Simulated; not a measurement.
Start from BP in the zinc blende structure (space group F-43m, No. 216; a = 4.5366 Å).

Method: r2SCAN, spin-orbit coupling left out.

One change was made to it. Results:

| quantity | base | after |
|---|---|---|
| Fermi level relative to the doped band's edge (positive inside the band; to 0.05 eV) | – | +0.40 eV |
| gap between the host's bands | 1.41 eV | 1.43 eV |
| gap character | indirect, Γ → a point along ⟨100⟩, 1.15 Å⁻¹ from Γ | indirect, Γ → a point along ⟨100⟩, 1.15 Å⁻¹ from Γ |

### Question
What was done to the base?
A. holes 1.5×10^21 cm⁻³
B. holes 5.0×10^21 cm⁻³
C. electrons 5.0×10^21 cm⁻³

### Answer
A, holes 1.5×10^21 cm⁻³. For comparison, the Fermi level from band edge in the other runs: electrons 5.0×10^21 cm⁻³ gives +0.65 eV; holes 5.0×10^21 cm⁻³ gives +0.80 eV.

Carriers are added with a uniform compensating background; total energy and stress of such cells depend on the potential's zero and are not compared. Gaps are read on the SCF mesh and a high-symmetry path. Relaxations keep the symmetry of their start, so a distortion to a lower symmetry or another phase is not found.
